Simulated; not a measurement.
**Pressure series in CsSnI3**

Consider CsSnI$_{3}$ in the cubic perovskite structure (space group Pm-3m, No. 221; a = 6.271 Å).

Cell and atoms are relaxed at each pressure.

Method: DFT with PBE, PAW potentials and a 420 eV plane-wave cutoff, without spin-orbit coupling.

```tsv
pressure (GPa)	volume per atom (Å³/atom)
-2	61.377
-1	53.708
0	49.330
3	43.118
7	38.538
15	?
50	25.320
75	22.725
100	20.936
```

Task: Fit the third-order Birch–Murnaghan form P(V) = (3B₀/2)[(V₀/V)^(7/3) − (V₀/V)^(5/3)]·[1 + (3/4)(B₀′ − 4)((V₀/V)^(2/3) − 1)] (squares taken in P) to the rows shown and predict the withheld row.

Result: Least squares on the printed values gives V₀ = 49.533 Å³/atom, B₀ = 16.2 GPa, B₀′ = 4.5; this predicts 33.637 Å³/atom, and the run gives 33.503 Å³/atom, 0.134 lower.

A case with no gap was solved on a k-mesh chosen for an insulator, which is coarse for it. Load acts through the strain it causes; cell and atoms are relaxed under it. Stability against distortions was not tested. Competing high-pressure phases were not computed. All final runs are without spin polarisation. Many cubic perovskites are stable only at high temperature; tilts and polar distortions were not tested.
